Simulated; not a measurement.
Start of a relaxation of SrSnO3/KTaO3 cubic perovskite (001) superlattice K3Sn4Sr5Ta4O24 on KTaO3, with like interfaces (SrSnO3 held in this type, which need not be the stable form; untilted and non-polar, as the cell's symmetry holds it, where a distortion can lie lower):

```xyz
40
Lattice="4.0246 0.0000 0.0000 0.0000 4.0246 0.0000 0.0000 0.0000 32.8079" Properties=species:S:1:pos:R:3 pbc="T T T"
Sr     0.0000     0.0000     0.0000
O      2.0123     2.0123     0.0000
Sn     2.0123     2.0123     2.0802
O      2.0123     0.0000     2.0802
O      0.0000     2.0123     2.0802
Sr     0.0000     0.0000     4.1604
O      2.0123     2.0123     4.1604
Sn     2.0123     2.0123     6.2406
O      2.0123     0.0000     6.2406
O      0.0000     2.0123     6.2406
Sr     0.0000     0.0000     8.3208
O      2.0123     2.0123     8.3208
Sn     2.0123     2.0123    10.4010
O      2.0123     0.0000    10.4010
O      0.0000     2.0123    10.4010
Sr     0.0000     0.0000    12.4812
O      2.0123     2.0123    12.4812
Sn     2.0123     2.0123    14.5615
O      2.0123     0.0000    14.5615
O      0.0000     2.0123    14.5615
Sr     0.0000     0.0000    16.6417
O      2.0123     2.0123    16.6417
Ta     2.0123     2.0123    18.6879
O      2.0123     0.0000    18.6879
O      0.0000     2.0123    18.6879
K      0.0000     0.0000    20.7002
O      2.0123     2.0123    20.7002
Ta     2.0123     2.0123    22.7125
O      2.0123     0.0000    22.7125
O      0.0000     2.0123    22.7125
K      0.0000     0.0000    24.7248
O      2.0123     2.0123    24.7248
Ta     2.0123     2.0123    26.7371
O      2.0123     0.0000    26.7371
O      0.0000     2.0123    26.7371
K      0.0000     0.0000    28.7494
O      2.0123     2.0123    28.7494
Ta     2.0123     2.0123    30.7617
O      2.0123     0.0000    30.7617
O      0.0000     2.0123    30.7617
```

All values below come from PBE (plane waves to 420 eV, PAW). No spin–orbit coupling; the runs are not spin-polarised. Its k-point mesh 9×9×1, Fermi–Dirac width 0.05 eV.

Held fixed: cell quantities a, b, angles; free forces relaxed under 0.02 eV/Å.

### Question
What does it relax into, and how much energy is released?

### Answer
The energy falls by 0.443 eV, and the end has space group P4/mmm, which the start had and the run cannot lower.

```xyz
40
Lattice="4.0246 0.0000 0.0000 0.0000 4.0246 0.0000 0.0000 0.0000 32.8953" Properties=species:S:1:pos:R:3 pbc="T T T"
Sr     0.0000     0.0000     0.0417
O      2.0123     2.0123    -0.0494
Sn     2.0123     2.0123     2.0711
O      2.0123     0.0000     2.0025
O      0.0000     2.0123     2.0025
Sr     0.0000     0.0000     4.2042
O      2.0123     2.0123     4.1423
Sn     2.0123     2.0123     6.2515
O      2.0123     0.0000     6.2277
O      0.0000     2.0123     6.2277
Sr     0.0000     0.0000     8.3430
O      2.0123     2.0123     8.3430
Sn     2.0123     2.0123    10.4345
O      2.0123     0.0000    10.4583
O      0.0000     2.0123    10.4583
Sr     0.0000     0.0000    12.4818
O      2.0123     2.0123    12.5437
Sn     2.0123     2.0123    14.6149
O      2.0123     0.0000    14.6835
O      0.0000     2.0123    14.6835
Sr     0.0000     0.0000    16.6443
O      2.0123     2.0123    16.7354
Ta     2.0123     2.0123    18.7616
O      2.0123     0.0000    18.6435
O      0.0000     2.0123    18.6435
K      0.0000     0.0000    20.7864
O      2.0123     2.0123    20.7118
Ta     2.0123     2.0123    22.7949
O      2.0123     0.0000    22.7591
O      0.0000     2.0123    22.7591
K      0.0000     0.0000    24.7907
O      2.0123     2.0123    24.7907
Ta     2.0123     2.0123    26.7865
O      2.0123     0.0000    26.8223
O      0.0000     2.0123    26.8223
K      0.0000     0.0000    28.7949
O      2.0123     2.0123    28.8695
Ta     2.0123     2.0123    30.8198
O      2.0123     0.0000    30.9378
O      0.0000     2.0123    30.9378
```
